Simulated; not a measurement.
One structure in several materials: (110) film, 5 layers, bare. Model cells with vacuum, each cut from its own PBE crystal and relaxed in the symmetry of the start; in-plane lattice held, smallest surface cell. Spin was allowed only where a name says so.

Candidates: CdS (zinc blende, the less common polytype); GaAs (zinc blende); CdSe (zinc blende, the less common polytype); GaN (zinc blende, the less common polytype). No spin-orbit coupling.

Problem. Order them by gap (lowest first) at the level the program with PBE.

Solution. GaAs (zinc blende) (0.84 eV), CdSe (zinc blende, the less common polytype) (1.2 eV), GaN (zinc blende, the less common polytype) (1.4 eV), CdS (zinc blende, the less common polytype) (1.6 eV)
